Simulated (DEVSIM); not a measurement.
Structure: double heterostructure, Ge between p- and n-type Si, at 300 K.

```csv
layer (left to right),material,thickness (μm),Nd (cm⁻³),Na (cm⁻³),τn (s),τp (s)
1,Si,0.850,3.5e17,-,4.9e-6,4.9e-6
2,Ge,0.220,-,3.8e15,4.9e-6,4.9e-6
3,Si,0.260,-,1.2e18,4.9e-6,4.9e-6
```

Left contact: ohmic. Right contact: ohmic. Voltage is applied to the left contact. Recombination: SRH at mid-gap, radiative. Mobility is μmin + (μ − μmin)/(1 + (N/Nref)^α).

Constants are typed, rounded textbook-type inputs, not results; the design itself was drawn at random and stands for no fabricated device. Values at 300 K; Nc and Nv go as T^1.5, mobilities as T to minus their exponent, the gap by Varshni's rule with the affinity fixed. The table also holds parameters that only a changed run uses.

```
parameter               Si        Ge
----------------  --------  --------
gap (eV)             1.124     0.664
affinity (eV)         4.05         4
permittivity          11.7        16
Nc (cm⁻³)          2.86e19   1.04e19
Nv (cm⁻³)           3.1e19      6e18
μn (cm²/Vs)           1417      3900
μp (cm²/Vs)            470      1900
μn,min                  52       150
μp,min                  45       100
Nref,n              9.7e16    2.6e17
Nref,p              2.2e17      4e17
αn                    0.68      0.56
αp                    0.72       0.6
T exponent of μn       2.3      1.66
T exponent of μp       2.2      2.33
B (cm³/s)          4.7e-15   6.4e-14
Cn (cm⁶/s)         2.8e-31     1e-31
Cp (cm⁶/s)         9.9e-32     1e-31
Varshni α (eV/K)  0.000473  0.000477
Varshni β (K)          636       235
```

Model (solved in DEVSIM): 1D drift-diffusion, Boltzmann statistics, complete ionisation; no tunnelling, impact ionisation, image-force lowering or self-heating. Band offsets follow the typed affinities; no thermionic-emission limit at abrupt steps, no polarisation charge.

Base results: dark forward voltage at 1 A/cm² (V) 0.585; potential step across the device at zero bias (V) 0.926; dark forward voltage at 100 A/cm² (V) 0.753.

What follows from this one change: doping Nd of layer 1 3.5e+17 → 1e+19 cm^-3?

dark forward voltage at 1 A/cm² little changed (0.586 V); potential step across the device at zero bias 0.926 → 1.013 V; dark forward voltage at 100 A/cm² little changed (0.753 V).

What follows from this one change: doping Na of layer 3 1.2e+18 → 3.6e+18 cm^-3?

dark forward voltage at 1 A/cm² 0.585 → 0.580 V; potential step across the device at zero bias 0.926 → 0.955 V; dark forward voltage at 100 A/cm² 0.753 → 0.758 V.

What follows from this one change: thickness of layer 2 0.22 → 1.1 μm?

dark forward voltage at 1 A/cm² 0.585 → 0.527 V; potential step across the device at zero bias little changed (0.926 V); dark forward voltage at 100 A/cm² 0.753 → 0.736 V.
